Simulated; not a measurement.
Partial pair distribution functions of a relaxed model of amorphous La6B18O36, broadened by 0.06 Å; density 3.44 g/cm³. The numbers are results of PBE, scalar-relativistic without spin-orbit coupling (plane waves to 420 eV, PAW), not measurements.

It comes from a melt-quench run on a machine-learned potential (CHGNet), relaxed afterwards by DFT. O atoms were pushed apart under 1.9 Å during the dynamics, to hinder bonds among them. The hot cell started wider than the set density and was brought back towards it in steps. It is the lowest in DFT energy of 2 quenches. It is a model cell: composition and starting density were chosen by hand, and all elements were melted together. No dispersion term was used. Its density started from a set value of 3.33 and ended at 3.44 g/cm³. The quench (nominally 300 K/ps over its main leg) was far faster than any real one, so the model tends to hold more defects than a real film. One small periodic cell is one sample of the glass; other quenches scatter about these values. Volume and shape were free in the relaxation.

```tsv
r (Å)	g B-O	g La-O	g B-B	g O-O
1.10	0.00	0.00	0.00	0.00
1.20	0.57	0.00	0.00	0.00
1.30	8.26	0.00	0.00	0.00
1.40	14.24	0.00	0.00	0.00
1.50	3.95	0.00	0.00	0.00
1.60	0.30	0.00	0.00	0.00
1.70	0.01	0.00	0.00	0.00
1.80	0.00	0.00	0.00	0.00
1.90	0.00	0.00	0.00	0.00
2.00	0.00	0.00	0.00	0.00
2.10	0.00	0.08	0.00	0.01
2.20	0.00	1.14	0.00	0.30
2.30	0.00	2.20	0.26	2.38
2.40	0.00	3.02	1.74	4.89
2.50	0.03	3.95	3.79	1.87
2.60	0.18	3.71	3.59	0.24
2.70	0.31	2.75	1.62	0.20
2.80	0.54	1.48	0.24	0.35
2.90	0.88	0.40	0.30	0.95
3.00	1.05	0.15	0.08	1.33
3.10	1.10	0.25	0.32	1.06
3.20	1.05	0.39	1.01	0.93
3.30	1.01	0.28	0.76	1.11
3.40	0.85	0.30	0.38	1.14
3.50	1.46	0.40	0.67	1.00
3.60	1.64	0.98	0.95	0.90
3.70	1.67	0.69	0.51	0.82
3.80	1.18	0.78	0.88	0.76
3.90	1.27	0.79	0.93	0.75
4.00	1.17	1.25	1.00	0.60
4.10	0.81	1.10	1.06	0.60
4.20	0.87	0.94	1.35	0.88
4.30	0.86	1.09	1.13	1.39
4.40	0.80	1.46	0.78	1.47
```

Within 1.70 Å each B has 3.06 O neighbours on average.
